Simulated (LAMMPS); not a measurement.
Symmetric tilt boundaries about [001] in CdTe (zinc blende) at 0 K, each the lowest of many starting structures.

Model: classical force field (static), pair style sw, file CdTe.sw, run in LAMMPS.

```csv
rotation (°),energy,Σ,excess volume,plane
22.6,0.405 J/m²,13,0.16 Å,(510)
28.1,0.400 J/m²,17,0.16 Å,(410)
36.9,0.358 J/m²,5,0.21 Å,(310)
41.1,0.398 J/m²,73,0.21 Å,(830)
46.4,0.412 J/m²,29,0.19 Å,(730)
53.1,0.371 J/m²,5,0.23 Å,(210)
67.4,0.431 J/m²,13,0.17 Å,(320)
71.1,0.445 J/m²,37,0.14 Å,(750)
73.7,0.434 J/m²,25,0.16 Å,(430)
```

Caution: in zinc blende a boundary also has a polarity, which the axes of the two grains fix.
